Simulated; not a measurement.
## InN (wurtzite type) under epitaxial strain on (0001)

In-plane vectors held, the normal and the atoms relaxed at PBE; strains carry about 0.1 % of mesh error. Materials are held in the type named, stable or not.

Methods: PBE (plane waves to 420 eV, PAW); PBE with spin-orbit coupling (plane waves to 420 eV, PAW). Geometries and values that name no level are of the first. Values not marked SOC have no spin–orbit coupling; PBE gaps are too small against experiment.

| in-plane lattice of | strain a1 (%) | strain a2 (%) | strain along the normal (%) | PBE gap (eV) | HSE06 gap (eV) | HSE06+SOC gap (eV) |
|---|---|---|---|---|---|---|
| GaN -2 % | -11.92 | -11.92 | +8.37 | 0.00 | – | – |
| GaN | -10.13 | -10.13 | ? | 0.00 | – | – |
| InN -3 % | -3.00 | -3.00 | +2.17 | 0.00 | – | – |
| InN -1 % | -1.00 | -1.00 | +0.73 | 0.00 | – | – |
| InN +3 % | +3.00 | +3.00 | -2.24 | 0.02 | – | – |

Question: Some entries are withheld; supply them.

Answer: 
- GaN, strain along the normal (%): +7.15
